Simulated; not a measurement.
MoSe2, element substitutions

The reference is MoSe2 in the 2H-MoS2 type structure (space group P6_3/mmc, No. 194; a = 3.228 Å, c = 12.347 Å; layered, stacked along the Cartesian z axis).

Each row replaces one element on all its sites; cell and atoms are relaxed.

Calculations: PBEsol-D3(BJ), no SOC.

```
change   lattice parameter a  band gap  c/a ratio
-------  -------------------  --------  ---------
base                 3.228 Å   0.54 eV      3.825
Se → S               3.109 Å   0.52 eV      3.766
Se → Ge              2.919 Å      zero      4.433
Mo → B                   ___      zero        ___
```

Question: What belongs in the blanks?

Answer: 
- Mo → B, lattice parameter a: 3.176 Å
- Mo → B, c/a ratio: 3.259

Stability against distortions was not tested. As relaxed here, MoGe2 and BSe2 are hypothetical phases, not in the database extracts checked. The final runs are not spin-polarised. MoGe2 has a high density of states at the Fermi level and may be magnetic at this level.
